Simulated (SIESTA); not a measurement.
Input and output of a self-consistent single point for SnS₂ (P1, 3 atoms in the cell) (SIESTA).

Level of theory: SIESTA with GGA PBE, numerical atomic orbitals DZP, PseudoDojo PBE standard norm-conserving potentials (rewritten from UPF to PSML).

The change in words: atoms moved at random. Reference geometry:
```
SnS2
1.0
    3.68607     0.00000     0.00000
   -1.84303     3.19223     0.00000
    0.00000     0.00000     6.24876
Sn S
1 2
Direct
  0.00000   0.00000   0.00000
  0.33333   0.66667   0.23465
  0.66667   0.33333   0.76535
```

Reference input (self-consistent single point, DFT, GGA PBE, numerical atomic orbitals DZP, PseudoDojo PBE standard norm-conserving potentials (rewritten from UPF to PSML)): XC.functional = GGA; XC.authors = PBE; potentials = PseudoDojo PBE standard; PAO.BasisSize = DZP; PAO.EnergyShift = 0.01 Ry; MeshCutoff = 300 Ry; kgrid.MonkhorstPack = 7 7 4; OccupationFunction = FD; ElectronicTemperature = 50 meV; MaxSCFIterations = 150; SCF.Mixer.Method = Broyden; SCF.Mixer.Weight = 0.2. This run's input differs from it in these lines:

```diff
@@ -18,5 +18,5 @@
 %block AtomicCoordinatesAndAtomicSpecies
-     0.000000000    0.000000000    0.000000000  1
-    -0.000000500    0.577350643    0.397787562  2
-     0.500000500    0.288674889    1.297450290  2
+     0.000263500    0.000827054   -0.010412151  1
+    -0.003140500    0.582588366    0.389602954  2
+     0.502877000    0.282610112    1.316047050  2
 %endblock AtomicCoordinatesAndAtomicSpecies
```

The program printed (abridged):

```
        iscf     Eharris(eV)        E_KS(eV)     FreeEng(eV)     dDmax    Ef(eV) dHmax(eV)
   scf:    1    -2739.145551    -2742.190398    -2742.190398  1.434404 -4.392621  7.129719
   scf:    2    -2743.868364    -2743.168967    -2743.168967  0.116603 -4.432529  3.704755
   scf:    3    -2743.500309    -2743.394777    -2743.394777  0.106832 -4.469351  1.059437
   scf:    4    -2743.432357    -2743.418196    -2743.418196  0.045515 -4.515245  0.204185
   scf:    5    -2743.420438    -2743.419521    -2743.419521  0.010530 -4.539973  0.084840
   [... 10 lines left out ...]
   scf:   16    -2743.419963    -2743.419963    -2743.419963  0.000019 -4.559257  0.000308
   scf:   17    -2743.419963    -2743.419963    -2743.419963  0.000014 -4.559292  0.000231
   scf:   18    -2743.419963    -2743.419963    -2743.419963  0.000011 -4.559317  0.000172
   scf:   19    -2743.419963    -2743.419963    -2743.419963  0.000008 -4.559334  0.000129
SCF Convergence by DM+H criterion
max |DM_out - DM_in|         :     0.0000079297
max |H_out - H_in|      (eV) :     0.0001294262
SCF cycle converged after 19 iterations

Using DM_out to compute the final energy and forces

siesta: E_KS(eV) =            -2743.4200

siesta: E_KS - E_eggbox =     -2743.4200

siesta: Atomic forces (eV/Ang):
     1    0.005904   -0.064096    1.128088
     2    0.066200   -0.096038    0.576925
     3   -0.071262    0.159934   -1.704137
   Tot    0.000841   -0.000201    0.000876
   Max    1.704137
   Res    0.711642    sqrt( Sum f_i^2 / 3N )
   Max    1.704137    constrained

Stress tensor Voigt[x,y,z,yz,xz,xy] (kbar):      -49.17      -45.50      -54.89        7.32       -3.95        0.96
(Free)E + p*V (eV/cell)    -2741.1321
Target enthalpy (eV/cell)    -2743.4200

   [... lines left out ...]
siesta: FreeEng =     -2743.419963
siesta: Cell volume =         73.527765 Ang**3
siesta:          49.85336649        105.46470906  kBar
   [... lines left out ...]
              0.017   0.027   0.014   0.028   0.017
   3  5.900   1.499   0.171   1.077   1.576   1.049   0.209  -0.014   0.217
              0.020   0.030   0.015   0.031   0.019

mulliken: Qtot =       26.000

Mulliken Atomic Populations:
Atom #   charge [q] valence [e]  Species
     1    -0.184497   14.184497  Sn
     2     0.084484    5.915516  S
     3     0.100013    5.899987  S
 Total     0.000000
```

The run converged in 19 iterations. Against the reference run the free energy rises by 39.6 meV/atom, the pressure goes from 2.65 to 4.99 GPa, the largest force goes from 0.551 to 1.713 eV/Å and the gap on the mesh hardly changes (1.555 to 1.557 eV).

The starting cell comes from a database of computed structures (which also holds hypothetical and non-ambient phases and stackings), without a prior relaxation at this level. Its lattice was rescaled by a random factor within 2.5 % of one. For this run, on top of that: atoms moved at random. Values carry the incompleteness of an atom-centred basis. With a pressure of about 5 GPa the cell is away from its equilibrium volume at this level. Forces in this geometry exceed 1 eV/Å.
